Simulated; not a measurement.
A periodic cell of SiC (zinc blende, 3C) whose third vector is tilted, so that it holds one planar fault; atoms relaxed along the normal.

```xyz
20
Lattice="4.3799 0.0000 0.0000 0.0000 3.0970 0.0000 0.0000 0.5162 15.4851" Properties=species:S:1:pos:R:3 pbc="T T T"
Si     0.0000     0.0000    14.7194
C      1.0950     0.0000     0.7619
Si     2.1899     1.5485     0.7657
C      3.2849     1.5485    14.7232
Si     0.0000     0.0000     2.3126
C      1.0950     0.0000     3.8654
Si     2.1899     1.5485     3.8654
C      3.2849     1.5485     2.3141
Si     0.0000     0.0000     5.4160
C      1.0950     0.0000     6.9672
Si     2.1899     1.5485     6.9670
C      3.2849     1.5485     5.4159
Si     0.0000     0.0000     8.5181
C      1.0950     0.0000    10.0692
Si     2.1899     1.5485    10.0692
C      3.2849     1.5485     8.5179
Si     0.0000     0.0000    11.6197
C      1.0950     0.0000    13.1711
Si     2.1899     1.5485    13.1726
C      3.2849     1.5485    11.6198
```

k-points: Γ-centred 6×8×2 mesh; occupations: Fermi-Dirac, 0.050 eV; spin polarisation not allowed. Scalar-relativistic, no spin-orbit coupling.

### Question
By how much is the crystal slipped, and what fault energy does PBE give against the unslipped cell?

### Answer
On the {110} plane the upper crystal moved by 2/12 of 1/2<110>, a shift of (0.00, 0.52) Å; the fault energy is 951 mJ/m² at the held height of the stack.
